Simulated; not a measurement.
Step 3 of the relaxation of Sb on the Sr site in rock-salt SrO, charge 0: positions (Å) and forces (eV/Å). Level of theory: PBE, PAW (plane waves to 420 eV). 2×2×2 shifted k-points, spin-polarised from a moment of 1 μB. The relaxation began from the geometry relaxed at the charge before, with small random moves.

```
64
Lattice="10.3905 0.0000 0.0000 0.0000 10.3905 0.0000 0.0000 0.0000 10.3905" Properties=species:S:1:pos:R:3:forces:R:3 pbc="T T T"
Sb    -0.1814     0.1665    -0.1734    0.1071   -0.1397    0.1652
Sr    -0.0024     2.5515     2.6525    0.0183   -0.0102   -0.0161
Sr     2.5637    -0.0039     2.5610   -0.0195    0.0212   -0.0354
Sr     2.6513     2.5504    -0.0092    0.0088   -0.0101    0.0385
O     -0.0002     0.0246     2.8270   -0.0447   -0.0164    0.0057
O     -0.0630     2.2840    -0.0864   -0.0576    0.0175    0.0245
O      2.8405     0.0222    -0.0140   -0.0410   -0.0005   -0.0219
O      2.5746     2.5941     2.5728    0.0098    0.0126   -0.0008
Sr     0.0143    -0.0153     5.2178    0.0167    0.0071   -0.0387
Sr    -0.0098     2.6681     7.7276    0.0034   -0.0227   -0.0233
Sr     2.6553     0.0084     7.8359   -0.0147   -0.0424    0.0295
Sr     2.6025     2.5958     5.1900   -0.0085   -0.0076   -0.0050
O     -0.0766     0.0848     8.1057   -0.0442   -0.0175   -0.0533
O     -0.0058     2.5882     5.2073   -0.0015    0.0045    0.0228
O      2.5964     0.0032     5.2277   -0.0022    0.0000    0.0249
O      2.5710     2.5908     7.7954    0.0168    0.0427   -0.0338
Sr     0.0147     5.1746     0.0138    0.0053    0.0601   -0.0050
Sr     0.0030     7.8247     2.5626   -0.0099    0.0677   -0.0536
Sr     2.5909     5.1925     2.5870   -0.0064    0.0029   -0.0087
Sr     2.5692     7.8281    -0.0004   -0.0527    0.0480   -0.0075
O     -0.0028     5.1648     2.5889   -0.0035   -0.0206    0.0121
O     -0.0126     7.5736    -0.0251   -0.0175   -0.0290    0.0133
O      2.5918     5.1642    -0.0069    0.0119   -0.0241    0.0031
O      2.5796     7.8142     2.5775    0.0192   -0.0223    0.0088
Sr     0.0031     5.2182     5.1686    0.0069    0.0093   -0.0066
Sr    -0.0006     7.7340     7.8340   -0.0028    0.0279    0.0243
Sr     2.6041     5.1991     7.7932   -0.0109   -0.0015    0.0057
Sr     2.5896     7.8005     5.1931   -0.0014    0.0119    0.0072
O     -0.0061     5.1800     7.8027   -0.0024   -0.0047   -0.0061
O     -0.0026     7.7988     5.2266   -0.0033   -0.0175    0.0124
O      2.5941     5.1954     5.1918    0.0022   -0.0006    0.0052
O      2.5703     7.8169     7.7988    0.0231   -0.0017   -0.0274
Sr     5.2293    -0.0133     0.0133   -0.0279   -0.0067    0.0032
Sr     5.1921     2.5968     2.5985   -0.0056   -0.0102   -0.0091
Sr     7.8326     0.0077     2.6524    0.0557   -0.0388   -0.0144
Sr     7.7305     2.6595    -0.0151   -0.0157    0.0077    0.0247
O      5.2384     0.0039     2.5921    0.0002   -0.0048    0.0126
O      5.2143     2.5881    -0.0095    0.0114    0.0089   -0.0006
O      8.0684     0.0657    -0.0705    0.0567    0.0726   -0.0936
O      7.7961     2.5950     2.5698   -0.0111    0.0235    0.0022
Sr     5.1715    -0.0012     5.1696   -0.0018   -0.0092   -0.0110
Sr     5.1891     2.6143     7.7733   -0.0007   -0.0079    0.0119
Sr     7.7282     0.0033     7.7214   -0.0163    0.0054    0.0194
Sr     7.7746     2.6173     5.1866    0.0171   -0.0185    0.0012
O      5.2106     0.0051     7.7975    0.0144    0.0067   -0.0019
O      5.1922     2.5934     5.1882   -0.0063    0.0050   -0.0012
O      7.8079     0.0053     5.2094   -0.0116    0.0048    0.0066
O      7.7791     2.6138     7.7788   -0.0070    0.0145   -0.0221
Sr     5.1734     5.2174     0.0010   -0.0095    0.0065   -0.0055
Sr     5.1956     7.7997     2.5891    0.0046    0.0110   -0.0113
Sr     7.7947     5.1964     2.5985    0.0054    0.0045   -0.0089
Sr     7.8302     7.7428    -0.0016    0.0492   -0.0107   -0.0049
O      5.1947     5.1954     2.5892    0.0025   -0.0007    0.0164
O      5.2318     7.7947    -0.0084    0.0070   -0.0074    0.0130
O      7.8066     5.1771    -0.0093   -0.0062   -0.0082    0.0010
O      7.8004     7.8130     2.5700   -0.0161    0.0083    0.0141
Sr     5.1815     5.2100     5.1788   -0.0108    0.0043   -0.0106
Sr     5.1915     7.7900     7.7911   -0.0059    0.0035    0.0041
Sr     7.7734     5.2056     7.7738    0.0117   -0.0006    0.0122
Sr     7.7934     7.7860     5.1879    0.0101    0.0150   -0.0014
O      5.1886     5.2003     7.7925    0.0033   -0.0010    0.0011
O      5.1955     7.7945     5.1905   -0.0042   -0.0052    0.0031
O      7.7957     5.2000     5.1880    0.0018    0.0002   -0.0026
O      7.7910     7.8218     7.7879    0.0007   -0.0166   -0.0075
```

The cell's energy here lies 0.47 eV above the relaxed end, reached after 17 steps.
